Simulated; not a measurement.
A computed series for KMgF3: response to strain

The parent structure is KMgF3 in the cubic perovskite structure (space group Pm-3m, No. 221; a = 3.991 Å). Axes: x, y, z lie along the cube axes.

Strains are applied to the cell and any free atomic positions relax; under biaxial strain the out-of-plane vector relaxes too.

Method: PBEsol, spin-orbit coupling left out.

Notes on the quantities. energy relative to the base: free energy F.

| biaxial strain, plane normal [111], relaxed out of plane (%) | energy relative to the base (meV/atom) |
|---|---|
| -2.5 | 7.8 |
| -2 | 5.0 |
| -1.5 | ? |
| -1 | 1.2 |
| -0.5 | 0.3 |
| 0 | 0.0 |

Fit ΔE = Aε² + Bε³ (ε in %) to the rows shown and predict the withheld row.

Least squares on the printed values gives A = 1.22 and B = -0.012 meV/atom (largest residual 0.0 meV/atom); this predicts 2.8 meV/atom, and the run gives 2.8 meV/atom, in agreement.

Stability against distortions was not tested.
